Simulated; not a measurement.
**TMG on beta-cristobalite SiO2(100) with geminal silanols**

Model: beta-cristobalite SiO2(100) with geminal silanols, 2x2 cell, lowest Si atoms H-capped and held; cell 10.3 x 10.3 Å; in-plane lattice constant set by hand; about 5 Å thick over the host's atoms, 20 atoms held. Method: PBE-D3(BJ) (plane waves to 420 eV, PAW). Sampling: 1x1x1 k points. The slab states were run without spin polarisation. Results hold for this slab, coverage and mesh. Each barrier is the saddle point's height over the relaxed start (climbing-image NEB, finished by a saddle search where needed); no vibrational corrections are included. A partial Hessian shows a single imaginary mode at each top, within the atoms moved. The ends were relaxed from one prepared geometry each.

1. The surface fragment of TMG exchanges a second ligand with a neighbouring O-H group, starting from the surface left by an earlier step (TMG exchanges a ligand with a surface O-H group and alkane forms), after CH4 has left: barrier 0.93 eV forward and 1.27 eV back, reaction energy -0.34 eV. Moving CH4 into the gas changes the energy by +0.20 eV.
2. H2O attacks the fragment of TMG (twice exchanged) and alkane forms, starting from the surface left by an earlier step (the surface fragment of TMG exchanges a second ligand with a neighbouring O-H group), after CH4 has left: counted from H2O already bound to Ga (Ga-O 2.08 Å), not from free H2O, barrier 1.60 eV forward and 1.13 eV back, reaction energy +0.47 eV. Moving CH4 into the gas changes the energy by +0.20 eV.

Sign convention: final minus initial. Adsorption energies are against the free molecule and the surface state that the step starts from.

Tried once and not found as planned:
- TMG, bound to one O-H group, takes the H of a neighbouring group, which it binds too: the run ended elsewhere (formed: O(40)-H(51), H(41)-C(a9); broken: O(40)-H(41), O(50)-H(51), Ga(a0)-C(a9)).

Here TMG is trimethylgallium. The cristobalite slab is an idealised model of a hydroxylated silica surface, not a relaxed bulk phase.
